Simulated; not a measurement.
## Molecules adsorbed on Si(100)-2x1:H with two SH

Surface: Si(100) 2x1 dimer surface, one row of 4 dimers, 5 layers, bottom layer H-capped and fixed, every top atom capped by H; cell 7.7 x 15.3 Å; two neighbouring H replaced by SH; about 5 Å thick over the host's atoms, 24 atoms held; the lower dihydride is canted and the layers over it are shifted sideways by a few tenths of an Å, alike in all states. Method: PBE-D3(BJ) (plane waves to 420 eV, PAW). Energies are static, against the free molecule and the relaxed surface, one molecule a surface cell, each from one prepared geometry; negative means bound. Cells are small and meshes coarse, so shifts of a tenth of an eV are possible. Spin was allowed only where an open shell was expected (on metallic slabs mostly not); no spin-orbit coupling or Hubbard U.

| molecule | D3 part (eV) | adsorption energy (eV) |
|---|---|---|
| TMA | -0.58 | -0.78 |
| WF6 | -0.27 | -0.28 |
| TMB | -0.34 | -0.30 |
| B2H6 | -0.19 | -0.19 |
| TMI | -0.56 | -0.64 |
| SiH4 | -0.19 | -0.18 |
| DMZ | -0.23 | ? |

Problem. Fit the adsorption energy against its dispersion part for the complete rows, predict the missing entry, and say how much of the binding the dispersion term explains on this surface.

Solution. Means: D3 part -0.355, adsorption energy -0.395 eV; sum of products of deviations 0.2174, sum of squared deviations of the D3 part 0.1545; slope 1.41, intercept 0.10 eV, scatter 0.05 eV (root mean square). Prediction: 1.41 x (-0.23) + (0.10) = -0.22 eV; computed: -0.26 eV, a miss of 0.04 eV. The line accounts for 96 % of the variance of the fitted rows.

Here TMA is trimethylaluminium monomer, Al(CH3)3; TMI is trimethylindium; TMB is trimethylboron; DMZ is dimethylzinc.
